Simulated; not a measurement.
SiO₂ (C2/c, No. 15, 18 atoms in the cell; start mp-12787), treated with PBE-D3(BJ) (PAW).

Numerical settings: plane-wave cutoff 500 eV, 10×10×6 k mesh (along the axes of the cell as run), Fermi–Dirac smearing 0.05 eV, scalar-relativistic PAW data made under PBE.

Cell (relaxed at this level):

```yaml
crystal:
  lattice:
    - [6.89580, -2.42946, 0.03678]
    - [6.89580, 2.42946, 0.03678]
    - [-5.46667, 0.00000, 6.73682]
  atoms:
    - { symbol: Si, position: [0.42246, 0.91066, 0.65166] }
    - { symbol: Si, position: [0.57754, 0.08934, 0.34834] }
    - { symbol: Si, position: [0.08934, 0.57754, 0.84834] }
    - { symbol: Si, position: [0.91066, 0.42246, 0.15166] }
    - { symbol: Si, position: [0.96301, 0.03699, 0.25000] }
    - { symbol: Si, position: [0.03699, 0.96301, 0.75000] }
    - { symbol: O, position: [0.70546, 0.17263, 0.32022] }
    - { symbol: O, position: [0.29454, 0.82737, 0.67978] }
    - { symbol: O, position: [0.82737, 0.29454, 0.17978] }
    - { symbol: O, position: [0.17263, 0.70546, 0.82022] }
    - { symbol: O, position: [0.26662, 0.95029, 0.42998] }
    - { symbol: O, position: [0.73338, 0.04971, 0.57002] }
    - { symbol: O, position: [0.04971, 0.73338, 0.07002] }
    - { symbol: O, position: [0.95029, 0.26662, 0.92998] }
    - { symbol: O, position: [0.21479, 0.36275, 0.31852] }
    - { symbol: O, position: [0.78521, 0.63725, 0.68148] }
    - { symbol: O, position: [0.63725, 0.78521, 0.18148] }
    - { symbol: O, position: [0.36275, 0.21479, 0.81852] }
```

Question: What does this level give for the band gap?

Answer: 
- band gap: 5.84 eV (on the SCF k mesh)

Note: the relaxation could not lower the start's symmetry, so the cell can be a saddle point above a distorted one.

Computed values are for the static lattice.

A start named mp-… is a Materials Project structure, which need not be a measured phase.
